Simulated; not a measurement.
```xyz
64
Lattice="11.7479 -0.0057 -0.0001 -0.0057 11.7484 -0.0016 -0.0001 -0.0016 11.7518" Properties=species:S:1:pos:R:3 pbc="T T T"
Ge     5.8594     0.0117     0.0259
Ge     8.7902     2.9066     0.0246
Ge     8.7281     0.0913     2.9664
Ge    -0.0049    -0.0188    -0.1412
Ge     3.0543     2.9658    -0.0921
Ge     5.8817     5.8688    -0.0079
Ge     8.6963     8.7638    -0.0639
Ge     3.0165    -0.0704     2.9981
Ge     5.8692     2.9131     2.9064
Ge     8.7819     5.8446     2.9212
Ge     5.8374     0.0103     5.8975
Ge     8.7171     2.8743     5.8332
Ge     8.7219     0.0891     8.8922
Sn    -0.0048     5.8578     0.0122
Ge     2.9584     8.8614    -0.0046
Ge    -0.1097     2.9696     3.0298
Sn     2.9628     5.8601     2.9300
Ge     5.8682     8.8250     2.9079
Ge     0.0983     0.0965     5.8080
Ge     2.9317     2.9107     5.8967
Ge     5.7940     5.7725     5.8219
Sn     8.8161     8.8034     5.7129
Ge     2.9479    -0.0029     8.7968
Ge     5.8732     2.9441     8.7980
Ge     8.7891     5.8380     8.9573
Ge     0.0918     8.7988     2.9831
Ge     0.0746     5.9172     5.8461
Ge     2.9650     8.8301     5.9264
Ge     0.0877     2.8451     8.8486
Ge     2.9709     5.8678     8.7770
Ge     5.7581     8.8967     8.8955
Ge     0.0823     8.7419     8.8714
Ge     7.3175     1.4777     1.4593
Ge    10.1805     4.3323     1.5355
Ge    10.2325     1.4646     4.4273
Sn     1.4805     1.4874     1.4657
Ge     4.4936     4.3502     1.3871
Ge     7.3156     7.3200     1.4650
Sn    10.2381    10.2652     1.4711
Ge     4.4109     1.4730     4.4253
Ge     7.3014     4.3777     4.3701
Ge    10.3905     7.2378     4.2825
Ge     7.2933     1.4671     7.3457
Sn    10.2851     4.3819     7.3587
Ge    10.2633     1.4897    10.2893
Ge     1.5081     7.4794     1.4534
Ge     4.4193    10.2715     1.4635
Ge     1.4223     4.3401     4.4778
Ge     4.4636     7.4063     4.4663
Ge     7.2293    10.3831     4.3162
Ge     1.5213     1.4537     7.3409
Ge     4.3837     4.3728     7.3231
Sn     7.2327     7.2740     7.4183
Sn    10.3599    10.3709     7.4089
Ge     4.4399     1.4451    10.2463
Ge     7.3321     4.3713    10.3308
Ge    10.2141     7.3821    10.2584
Ge     1.5203    10.2710     4.4460
Ge     1.5134     7.3377     7.3454
Ge     4.3805    10.3093     7.3617
Ge     1.5708     4.3502    10.2092
Ge     4.3736     7.3462    10.3115
Ge     7.2730    10.3136    10.3108
Ge     1.5144    10.2643    10.2544
```

The mixing enthalpy is taken against the end members in the diamond type, relaxed in the same cell and mesh.

Calculation: PBE (plane waves to 420 eV, PAW). Scalar-relativistic, without spin–orbit coupling. Its k-point mesh 2×2×2 shifted by 0.5, 0.5, 0.5, Fermi–Dirac width 0.01 eV.

### Question
Give the composition and order of this alloy cell, and its volume, bond lengths and mixing enthalpy.

### Answer
A 64-atom cell of (Ge,Sn) started in the diamond structure, site fractions Ge 0.875, Sn 0.125, short-range order 0.00 among the nearest mixed sites of the first mixed sublattice (0 is random, a negative value favours unlike neighbours), space group P1 at the end.
The volume per atom comes out as 25.34 Å³, the Ge–Ge bonds (within 1.22 times the sum of covalent radii) is 2.512 Å on average, from 2.467 to 2.552 (98) and the Ge–Sn bonds (within 1.22 times the sum of covalent radii) is 2.647 Å on average, from 2.618 to 2.678 (28). The Sn–Sn bonds (within 1.22 times the sum of covalent radii) is 2.781 Å on average, from 2.778 to 2.785 (2), the mixing enthalpy per site of the mixed sublattice comes out as 25 meV and the departure of the mean lattice parameter from Vegard's line is under 0.15 %, inside the noise of the relaxations.
